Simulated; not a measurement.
The parent structure is InSb in the zinc blende structure (space group F-43m, No. 216).

```yaml
crystal:
  lattice:
    - [0.00000, 3.31757, 3.31757]
    - [3.31757, 0.00000, 3.31757]
    - [3.31757, 3.31757, 0.00000]
  atoms:
    - { symbol: In, position: [0.00000, 0.00000, 0.00000] }
    - { symbol: Sb, position: [0.25000, 0.25000, 0.25000] }
```

Cartesian axes are those of the cell as printed.

Method: plane-wave PAW DFT at the PBE level (unnamed code 420 eV), no SOC.

Before the change:

```
Item       Result
--------  -------
Pressure  0.0 GPa
```

One thing is altered: biaxial strain +1.67 %, plane normal [111], relaxed out of plane (Cartesian); in-plane vectors clamped, the third vector and the atoms free.

Problem. Estimate the effect on the energy relative to the base.

Solution. The energy grows by 4.9 meV/atom.

Problem. Estimate the effect on the pressure.

Solution. The pressure (mean of the normal stresses, compression positive) goes from zero to -0.8 GPa.

Problem. How does this affect the valley order?

Solution. The valley order (the lowest conduction-band minima on the path, energy above the VBM, named in the base's zone) is Γ 0.04 eV; L along [111] 0.14 eV; L along [1-1-1] 0.38 eV; a point along [001], about 0.8 Å⁻¹ from Γ 1.23 eV.

With Sb present, leaving out spin-orbit coupling can change the band edges. No phonon test of stability was made. The final runs are not spin-polarised. Gaps under 0.05 eV, about the width of the smearing, are given as zero.
